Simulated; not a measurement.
# TiSi2: response to strain

Consider TiSi2 (space group Fddd, No. 70; a = 4.806 Å, b = 8.265 Å, c = 8.565 Å). Axes: x, y, z lie along a, b, c of the conventional cell.

Strains are applied to the cell and any free atomic positions relax; under stress the whole cell relaxes.

Level of theory: PBE (PAW; 420 eV plane waves; no SOC), earlier PAW set.

Candidates:
(a) isotropic strain −5.29 %
(b) tensor shear ε_xz = +3.30 %
(c) strain tensor (xx, yy, zz, yz, xz, xy) = (+1.14, +0.24, −0.47, −1.09, +0.93, +0.52) %
(d) uniaxial stress, 2 GPa tension along x

Notes on the quantities. energy relative to the base: free energy F.

**Question.** Order them by energy relative to the base, highest first.

**Answer.** (a) isotropic strain −5.29 % (+191 meV/atom), (b) tensor shear ε_xz = +3.30 % (+20 meV/atom), (c) strain tensor (xx, yy, zz, yz, xz, xy) = (+1.14, +0.24, −0.47, −1.09, +0.93, +0.52) % (+5.4 meV/atom), (d) uniaxial stress, 2 GPa tension along x (+0.6 meV/atom)

Without a gap, meshes like the base's 13×13×13 leave anisotropic stresses uncertain by several tenths of a GPa, and small strain energies with them. Beyond what the load breaks, stability against distortions was not tested. The final runs are not spin-polarised.
